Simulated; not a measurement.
C54 TiSi2 (0 0 1) on Si0.5Ge0.5, ordered in pairs of (001) planes (1 1 1), C on 2 of 4 substrate sites at each interface (film strained to the substrate, started from cuts of the bulks and a machine-learned relaxation; slabs Ge16C4Si20 and Si48Ti24, which can lie off the formulas)

A periodic stack without vacuum, C54 TiSi2 (0 0 1) on Si0.5Ge0.5, ordered in pairs of (001) planes (1 1 1), C on 2 of 4 substrate sites at each interface (film strained to the substrate, started from cuts of the bulks and a machine-learned relaxation; slabs Ge16C4Si20 and Si48Ti24, which can lie off the formulas): substrate slab Ge16C4Si20, film Si48Ti24, surface cells [[0, -1], [2, -1]] and [[0, -1], [3, 1]], film strained by -4.8 and -4.2 %, outermost planes GeSi/GeSi and SiTi/SiTi as cut, which need not be the usual terminations and can put a slab off its formula.

The start was prepared with a machine-learned potential, and the result is one local minimum, with the in-plane cell held and forces under 0.04 eV/Å; the film can end far from its bulk form.

The numbers are results of PBE (plane waves to 420 eV, PAW), not measurements. Spin–orbit coupling is left out; the runs are not spin-polarised; PBE gaps are too small against experiment. Its k-point mesh 4×4×1, Fermi–Dirac width 0.05 eV.

- interface area = 54.4 Å²
- period = 32.64 Å
- heights between the nearest atoms of the two slabs at the two interfaces = 0.95 and 0.79 Å
- Si–Ti contacts across the interfaces within 1.22 times the sum of covalent radii = 8, mean 2.80 Å
- Si–Si contacts across the interfaces within 1.22 times the sum of covalent radii = 7, mean 2.49 Å
- Ge–Ti contacts across the interfaces within 1.22 times the sum of covalent radii = 4, mean 2.97 Å
- C–Ti contacts across the interfaces within 1.22 times the sum of covalent radii = 3, mean 2.16 Å

```
CELL_PARAMETERS angstrom
      7.92220    -0.00026     0.03021
      3.95685     6.86310     0.05723
     -2.19131     3.06574    32.64961
ATOMIC_POSITIONS crystal
  Ge 0.87403 0.12037 0.04754
  Ge 0.39091 0.61329 0.05482
  C  0.16178 0.56410 0.02780
  C  0.75178 0.94529 0.03973
  Ge 0.64439 0.74767 0.14935
  Ge 0.14326 0.25531 0.14734
  Ge 0.95438 0.09718 0.12507
  Ge 0.44946 0.58788 0.13093
  Ge 0.35704 0.37228 0.25141
  Ge 0.85671 0.86766 0.25313
  Ge 0.67680 0.70924 0.22552
  Ge 0.17606 0.21456 0.22380
  Ge 0.08229 0.98533 0.34788
  Ge 0.57256 0.50360 0.34629
  Ge 0.39188 0.33104 0.32808
  Ge 0.89421 0.82304 0.32964
  C  0.85898 0.47959 0.44792
  C  0.27793 0.11967 0.43598
  Ge 0.13623 0.96539 0.42390
  Ge 0.61829 0.47700 0.42231
  Si 0.92852 0.67578 0.05527
  Si 0.49404 0.06201 0.05515
  Si 0.25112 0.96936 0.03758
  Si 0.74625 0.51514 0.03717
  Si 0.64274 0.24206 0.15422
  Si 0.13243 0.75752 0.15623
  Si 0.97099 0.60374 0.12730
  Si 0.47164 0.09471 0.12623
  Si 0.35710 0.87288 0.25029
  Si 0.85566 0.36335 0.24903
  Si 0.67896 0.21159 0.22689
  Si 0.17839 0.72090 0.22881
  Si 0.06459 0.47333 0.35014
  Si 0.57416 0.98613 0.35456
  Si 0.39905 0.84630 0.32257
  Si 0.89335 0.32934 0.32138
  Si 0.78045 0.12877 0.44066
  Si 0.23644 0.58824 0.44279
  Si 0.09489 0.39544 0.42226
  Si 0.54932 0.99701 0.42764
  Si 0.13539 0.09192 0.70584
  Si 0.46879 0.42497 0.70526
  Si 0.80131 0.75889 0.70561
  Si 0.80995 0.09205 0.70535
  Si 0.14487 0.42394 0.70575
  Si 0.47732 0.75816 0.70551
  Si 0.37437 0.34705 0.50689
  Si 0.68919 0.70540 0.47691
  Si 0.04572 0.01457 0.50669
  Si 0.69772 0.34470 0.50733
  Si 0.03554 0.70023 0.50637
  Si 0.34216 0.05154 0.49549
  Si 0.56893 0.15559 0.57232
  Si 0.90088 0.48918 0.57438
  Si 0.23581 0.82060 0.57154
  Si 0.24410 0.15204 0.57178
  Si 0.57455 0.49026 0.57166
  Si 0.91206 0.82141 0.57280
  Si 0.94308 0.29104 0.63918
  Si 0.27864 0.62387 0.63927
  Si 0.60986 0.95333 0.63706
  Si 0.26967 0.28763 0.63891
  Si 0.60097 0.62771 0.63709
  Si 0.93385 0.95666 0.63925
  Si 0.27138 0.97555 0.96723
  Si 0.56351 0.31215 0.96886
  Si 0.93517 0.63412 0.97316
  Si 0.93461 0.96064 0.96834
  Si 0.25535 0.31712 0.00353
  Si 0.60475 0.62345 0.96967
  Si 0.51073 0.22617 0.77157
  Si 0.84345 0.56033 0.77227
  Si 0.17608 0.89455 0.77192
  Si 0.83535 0.22690 0.77195
  Si 0.16828 0.56036 0.77190
  Si 0.50206 0.89294 0.77212
  Si 0.70240 0.02643 0.83836
  Si 0.03488 0.36388 0.83892
  Si 0.36735 0.69614 0.83781
  Si 0.37658 0.03100 0.83871
  Si 0.71070 0.36163 0.83820
  Si 0.04357 0.69349 0.83912
  Si 0.07067 0.16946 0.90616
  Si 0.40411 0.50050 0.90439
  Si 0.74327 0.82981 0.90574
  Si 0.40133 0.16366 0.90552
  Si 0.74098 0.48979 0.90702
  Si 0.06588 0.83168 0.90434
  Ti 0.47353 0.09045 0.70513
  Ti 0.80539 0.42629 0.70524
  Ti 0.13929 0.75855 0.70558
  Ti 0.02334 0.37232 0.50564
  Ti 0.37967 0.68322 0.50082
  Ti 0.70496 0.01347 0.50531
  Ti 0.90808 0.15480 0.57299
  Ti 0.23741 0.48868 0.57308
  Ti 0.57067 0.82388 0.56438
  Ti 0.60533 0.29050 0.63869
  Ti 0.94092 0.62379 0.63989
  Ti 0.27216 0.95582 0.63943
  Ti 0.60801 0.96271 0.97777
  Ti 0.94134 0.28050 0.97863
  Ti 0.26122 0.64013 0.97459
  Ti 0.17270 0.22701 0.77209
  Ti 0.50562 0.56004 0.77182
  Ti 0.83989 0.89303 0.77204
  Ti 0.03967 0.02965 0.83885
  Ti 0.37313 0.36196 0.83800
  Ti 0.70539 0.69314 0.83929
  Ti 0.73308 0.16547 0.90448
  Ti 0.07792 0.49285 0.90778
  Ti 0.40783 0.82869 0.90428
```
